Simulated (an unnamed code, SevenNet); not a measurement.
For rock-salt LaSe, the machine-learned potential SevenNet-l3i5 (trained on PBE and PBE+U data) gives:

| Item | Result |
|---|---|
| equilibrium lattice constant a | 6.104 Å |
| bulk modulus | 74.8 GPa |

### Question
What does HSE06 in the unnamed code (PAW) give for the same quantities?

### Answer

- lattice constant a: 6.078 Å (shrinks by 0.4 %)
- bulk modulus: 74.8 GPa (is nearly the same)

Changes are worked out from the printed values.

Unless a cell is named, each level is at its own relaxed cell (SevenNet-l3i5 28.43, HSE06 28.06 Å³/atom).

The unnamed code's density-functional and Hartree–Fock values are scalar-relativistic unless marked +SOC, with PAW data made under PBE.

The unnamed code is an electronic-structure program.
